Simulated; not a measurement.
Consider the surface energy of the Pt(111) slab, the mean of its two faces. Reaction: 4 Pt (fcc) → cell A.

A: a slab of Pt (fcc, Fm-3m) cut along (111), 4 atoms, hexagonal cell of 2.81 Å (6.8 Å²), symmetry P-3m1 within 0.02 Å, 6.9 Å thick under 16 Å of vacuum, in-plane vectors held at the crystal's; planes from bottom to top: Pt × 4; all atoms within 0.5 Å of the crystal's sites, in a cell too small to show a reconstruction; spin state with PBE: run without spin.

Method: PAW, neutral cells at 0 K with nuclei at rest, on structures from PBE. The program runs with its PAW set soft_1. Other levels take these structures. The lattices are those relaxed with PBE, so at other levels the solids can be strained, which adds to the spread. PBE was run with a D3(BJ) dispersion term and r2SCAN with D4, and both terms are taken off here; the other levels were run without one. The runs are scalar-relativistic, without spin-orbit coupling.

Measured surface energy, not of this face alone: 2.49 J/m² (liquid surface tension extrapolated to 0 K by a phenomenological method; average over faces; as tabulated in Patra and co-workers, 2017, arXiv:1702.08515). It is no value for one ideal face, so it sets the scale and ranks no level.

**Question.** What do the levels (PBE, LDA, PBEsol, RPBE, r2SCAN) give beside the measured value?

**Answer.** 
| Level | computed (J/m²) | computed less measured |
|---|---|---|
| PBE | 1.49 | -1.00 |
| LDA | 2.11 | -0.38 |
| PBEsol | 1.91 | -0.58 |
| RPBE | 1.24 | -1.25 |
| r2SCAN | 1.74 | -0.75 |

The levels shown span 0.87 J/m², from RPBE (1.24) to LDA (2.11).
